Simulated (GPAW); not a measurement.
A relaxation of the atoms of BiSb (R3m, 2 atoms in the cell) with GPAW.

Level of theory: LDA (Perdew-Wang 92), LCAO dzp, GPAW PAW datasets LDA (gpaw-data 1.0.1) in GPAW 25.7.0.

The change in words: one atom moved by 0.15 angstrom; single point → relaxation of the atoms in a fixed cell (BFGS, fmax 0.02 eV/Å). Reference geometry:
```
CELL_PARAMETERS angstrom
      2.21516     1.27893     3.95527
     -2.21516     1.27893     3.95527
      0.00000    -2.55785     3.95527
ATOMIC_POSITIONS crystal
  Sb 0.76803 0.76803 0.76803
  Bi 0.23196 0.23196 0.23196
```

Reference input (self-consistent single point, DFT LDA (Perdew-Wang 92), LCAO dzp, GPAW PAW datasets LDA (gpaw-data 1.0.1)): mode = lcao; h = 0.2 Å; basis = dzp; xc = LDA; kpts = 3 3 3; mesh shift (steps) = 0 0 0; occupations.name = fermi-dirac; occupations.width = 0.1 eV; convergence.density = 1e-05 e/electron; convergence.energy = 1e-05 eV/electron; symmetry.symmorphic = false; symmetry.tolerance = 0.0005. This run's input differs from it in these lines:

```diff
@@ -1,2 +1,3 @@
 from ase import Atoms
+from ase.optimize import BFGS
 from gpaw import GPAW, FermiDirac
@@ -7,3 +8,3 @@
                     [0.000000, -2.557850, 3.955274]],
-              positions=[[-0.000000, 0.000000, 9.113272],
+              positions=[[-0.000000, 0.000000, 9.263268],
                          [-0.000000, 0.000000, 2.752396]],
@@ -23,2 +24,8 @@
 
+opt = BFGS(atoms, logfile='-')
+converged = opt.run(fmax=0.02, steps=40)
+print('Relaxation converged:', converged)
+print('Cell:', atoms.cell.cellpar().round(4))
+print(atoms.get_scaled_positions().round(5))
+
 energy = atoms.get_potential_energy()
```

Log, with long lists cut:

```
     iter     time        total  log10-change:
                         energy   eigst   dens
iter:   1 --:--:--    -9.117938        c
iter:   2 --:--:--    -9.109734        c -1.72
iter:   3 --:--:--    -9.070539        c -1.74
iter:   4 --:--:--    -9.062797        c -2.25
iter:   5 --:--:--    -9.062827        c -2.86
iter:   6 --:--:--    -9.061732        c -2.91
iter:   7 --:--:--    -9.061659        c -3.59
iter:   8 --:--:--    -9.061652c       c -3.70
iter:   9 --:--:--    -9.061652c       c -4.22
iter:  10 --:--:--    -9.061652c       c -4.26
iter:  11 --:--:--    -9.061652c       c -4.82
iter:  12 --:--:--    -9.061652c       c -5.01c
Converged after 12 iterations.

Dipole moment: (-0.000000, 0.000000, 2.268524) |e|*Ang

Energy contributions relative to reference atoms: (reference = -760670.783981)

Kinetic:        +17.175215
Potential:      -16.983662
External:        +0.000000
XC:              -9.375206
Entropy (-ST):   -0.000755
Local:           +0.122379
SIC:             +0.000000
--------------------------
Free energy:     -9.062029
Extrapolated:    -9.061652

Showing only first 2 kpts
 Kpt  Band  Eigenvalues  Occupancy
  0    13      4.32938    2.00000
  0    14      4.44211    2.00000
  0    15      7.58011    0.00000
  0    16      8.67372    0.00000

  1    13      3.46014    2.00000
  1    14      3.60027    2.00000
  1    15      8.20945    0.00000
  1    16      8.54727    0.00000

Fermi level: 5.74831

Gap: 1.368 eV
Transition (v -> c):
   [... lines left out ...]
Atomic positions and initial magnetic moments
Free energy:     -9.074926
Fermi level: 5.74562
Gap: 1.391 eV
Atomic positions and initial magnetic moments
Free energy:     -9.106905
Fermi level: 5.73554
Gap: 1.481 eV
   [... lines left out ...]
  (s=0, k=2, n=14, [0.33, 0.00, 0.00]) -> (s=0, k=2, n=15, [0.33, 0.00, 0.00])
No difference between direct/indirect transitions

Forces in eV/Ang:
  0 Sb    0.00000    0.00000   -0.01611
  1 Bi    0.00000    0.00000    0.01913

BFGS:    2 --:--:--       -9.106905        0.019132
Relaxation converged: True
Cell: [ 4.7103  4.7103  4.7103 56.1052 56.1052 56.1052]
[[0.77534 0.77534 0.77534]
 [0.23748 0.23748 0.23748]]
Energy (eV): -9.106643
```

The run converged. 

Summary of the result:
* **Free energy E − TS (from the program's reference atoms)**: -9.1069 eV
* **Highest occupied level on the k-point mesh (on the code's own zero)**: 4.98 eV
* **Gap on the k-point mesh**: 1.48 eV
* **Largest force (vector length)**: 0.019 eV/Å
* **Relaxation steps**: 2

The starting cell comes from a database of computed structures (which also holds hypothetical and non-ambient phases and stackings), without a prior relaxation at this level. Its lattice was rescaled by up to half a per cent. For this run, on top of that: one atom moved by 0.15 angstrom. The gap is an artefact of the coarse mesh: 3 × 3 × 3 points around Γ miss the zone-boundary points L and T, where the band edges of Bi–Sb crystals lie. Such crystals are semimetals or narrow-gap semiconductors. The energy and the relaxed positions aren't converged with the mesh either. Spin-orbit coupling, which is strong in Bi, is off. Values carry the incompleteness of an atom-centred basis. The relaxation keeps the symmetry of its start, so its end need not be a minimum.

Cost on one core of a shared machine: roughly 70 s.
